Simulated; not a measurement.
## Cl interstitial (silicon host)

Calculation: PBE, PAW (plane waves to 420 eV). A 2×2×2 supercell of 64 sites was used; the energies come from a 2×2×2 shifted sampling of its zone. Site at the start: void with 6Si nearest. Energies of charged states are corrected for periodic images (point charge plus alignment at distant sites). Dielectric constants: PBE linear response of the host. Host gap at this level: 0.61 eV. A cell of this size leaves errors of a few tenths of an eV. PBE underestimates the host's gap, which shifts levels and can delocalise carriers. Spin–orbit coupling is left out. Each state is the lowest found from its start.

Formation energies E_f are given with the Fermi level at the valence-band maximum. Chemical conditions: impurity bounded by its compound with the host (Δμ(Cl) = -1.63 eV, bounded by SiCl4 (P2_1/c); only phases computed here count, gases as isolated molecules at 0 K). Reference phases: Cl: Cl2 molecule in a box.

The name describes the start; the neighbours show where the added atom ended. The charges ended at different sites: at +1, Cl binds closely to two Si atoms, while at 0 and −1 it sits in the tetrahedral void. The energies at 0 and −1 are those of local minima, not of the most stable site: the +1 structure with one or two electrons added at the conduction-band edge would lie lower.

```json
[
 {"charge": "+1", "moment (μB)": "not spin-polarised", "point group": "C2", "largest move off a lattice site (Å)": "0.78", "neighbours of the added atom at the end (Å)": "Si 2.16, Si 2.16, Si 2.81, Si 2.82", "image correction with alignment (eV)": "0.29", "E_f, impurity bounded by its compound with the host (eV)": "3.31"},
 {"charge": "0†", "moment (μB)": "fractional", "point group": "–", "largest move off a lattice site (Å)": "0.11", "neighbours of the added atom at the end (Å)": "Si 2.46, Si 2.46, Si 2.47, Si 2.50", "image correction with alignment (eV)": "0.00", "E_f, impurity bounded by its compound with the host (eV)": "5.19"},
 {"charge": "−1", "moment (μB)": "not spin-polarised", "point group": "Td", "largest move off a lattice site (Å)": "0.09", "neighbours of the added atom at the end (Å)": "Si 2.46, Si 2.46, Si 2.46, Si 2.46", "image correction with alignment (eV)": "-0.06", "E_f, impurity bounded by its compound with the host (eV)": "5.15"}
]
```

† Not settled in this cell, so no level is given: charge 0: fractional moment, a level filled in part, carriers not clearly localised.

Point groups are those of the whole cell at tolerances of 0.03 and 0.1 Å ("near" where only the looser one holds); none is given for unsettled states.

No other site or start that was run ended lower by more than 0.1 eV.
